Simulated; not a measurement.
# Several settings converged on a (110) slab of TlI (cut from a parent of space group no. 63; 8 atoms in the cell)

```
TlI
1.0
    5.25939     0.00000     0.00000
    0.00000     6.96995     0.00000
    0.00000     0.00000    21.63109
I Tl
4 4
Direct
  0.25000   0.78855   0.32361
  0.75000   0.07974   0.47223
  0.25000   0.56221   0.52777
  0.75000   0.85340   0.67639
  0.25000   0.24177   0.37578
  0.75000   0.62652   0.42007
  0.25000   0.01543   0.57994
  0.75000   0.40017   0.62423
```

Base method: PBEsol, default PAW files made with PBE (plane waves).

Base settings: basis.ecutwfc = 30.9 Ry; kpoints.mp_grid.grid = 2 2 1; hamiltonian.xc = pbesol; hamiltonian.pseudopotentials = {kind: paw} (the program's default PAW files); scf.occupations.method = fermi_dirac; scf.occupations.width = 0.0037 Ry.

The count of work is k-points × plane waves × bands × iterations; it is no time. Core times come from one kind of shared machine, to one figure; runs under 30 s give none.

**The vacuum**

The mesh stays at the base's, so the ladder's end is converged at best in this setting alone.

Only quantities that move along the ladder and can be compared are tabulated; the gap is left out on so coarse a mesh.

| vacuum between outermost atoms (Å) | free energy less the last step's (meV/atom) | largest difference of a force vector from the last step's (eV/Å) | count of work / last |
|---|---|---|---|
| 3.0 | -8.30 | 0.052 | 0.32 |
| 4.0 | -4.17 | 0.050 | 0.31 |
| 5.0 | -0.92 | 0.016 | 0.33 |
| 6.0 | -0.08 | 0.004 | 0.36 |
| 7.0 | 0.07 | 0.002 | 0.39 |
| 8.0 | 0.06 | 0.001 | 0.42 |
| 10.0 | 0.01 | 0.000 | 0.47 |
| 12.0 | 0.01 | 0.000 | 0.52 |
| 14.0 | 0.00 | 0.000 | 0.57 |
| 17.0 | 0.00 | 0.000 | 0.65 |
| 20.0 | 0.00 | 0.000 | 0.73 |
| 25.0 | 0.01 | 0.000 | 0.87 |
| 30.0 | 0.00 | 0.000 | 1.0 |

Smallest vacuum between outermost atoms (Å) that holds the forces within 0.005 eV/Å of the last step, with all finer ones: 6.0, at 0.36 of the last step's count of work; the step before is off by 0.016 eV/Å.

Smallest vacuum between outermost atoms (Å) that holds the free energy within 5 meV/atom of the last step, with all finer ones: 4.0, at 0.31 of the last step's count of work; the step before is off by 8.3 meV/atom.

**The k-point mesh**

Only quantities that move along the ladder and can be compared are tabulated.

| kpoints.mp_grid.grid | free energy less the last step's (meV/atom) | largest difference of a force vector from the last step's (eV/Å) | gap on the mesh (eV) | count of work / last | core time / last (rough) |
|---|---|---|---|---|---|
| 1 1 1 | 73.11 | 0.779 | 2.762 | 0.033 | – |
| 2 1 1 | -194.74 | 0.610 | 2.830 | 0.065 | – |
| 2 2 1 | 11.36 | 0.052 | 2.234 | 0.11 | – |
| 3 2 1 | 6.46 | 0.046 | 2.185 | 0.11 | – |
| 4 3 1 | -0.15 | 0.005 | 2.400 | 0.17 | – |
| 5 4 1 | -0.01 | 0.001 | 2.120 | 0.26 | – |
| 6 4 1 | 0.00 | 0.000 | 2.177 | 0.34 | 0.3 |
| 6 5 1 | 0.00 | 0.000 | 2.185 | 0.34 | 0.2 |
| 7 6 1 | 0.00 | 0.000 | 2.121 | 0.46 | 0.4 |
| 9 7 1 | 0.00 | 0.000 | 2.163 | 0.57 | 0.5 |
| 10 8 1 | 0.00 | 0.000 | 2.120 | 0.86 | 0.9 |
| 12 9 1 | 0.00 | 0.000 | 2.124 | 1.0 | 1 |

Coarsest kpoints.mp_grid.grid that holds the forces within 0.01 eV/Å of the last step, with all finer ones: 4 3 1, at 0.17 of the last step's count of work; the step before is off by 0.046 eV/Å.

Coarsest kpoints.mp_grid.grid that holds the free energy within 0.5 meV/atom of the last step, with all finer ones: 4 3 1, at 0.17 of the last step's count of work; the step before is off by 6.5 meV/atom.

The gap on the mesh jumps up and down from mesh to mesh; it is no smooth measure of convergence.

**The plane-wave cutoff**

The mesh stays at the base's, so the ladder's end is converged at best in this setting alone.

Only quantities that move along the ladder and can be compared are tabulated; the gap is left out on so coarse a mesh.

```csv
basis.ecutwfc,free energy less the last step's (meV/atom),largest difference of a force vector from the last step's (eV/Å),count of work / last
15.4 Ry,4588.43,0.029,0.14
18.4 Ry,795.00,0.028,0.19
21.7 Ry,83.62,0.005,0.21
26.1 Ry,2.70,0.000,0.28
30.9 Ry,1.22,0.000,0.35
37.1 Ry,0.23,0.000,0.47
46.3 Ry,0.06,0.000,0.65
61.7 Ry,0.00,0.000,1.0
```

Coarsest basis.ecutwfc that holds the forces within 0.02 eV/Å of the last step, with all finer ones: 21.7 Ry, at 0.21 of the last step's count of work; the step before is off by 0.028 eV/Å.

Coarsest basis.ecutwfc that holds the free energy within 1 meV/atom of the last step, with all finer ones: 37.1 Ry; the step before is off by 1.2 meV/atom.

On the base run: the starting cell comes from a database of computed structures (which also holds hypothetical and non-ambient phases and stackings), without a prior relaxation at this level. The slab is cut from that crystal, and its faces are unrelaxed. Its lattice was rescaled by up to half a per cent. Spin-orbit coupling is off. Spin polarisation is off, though cut faces can carry moments; a gap of a slab can lie between surface states. Another mesh or the band path of this cell gives a smaller gap, so this value is not converged in the mesh.

Keys are those of the program.
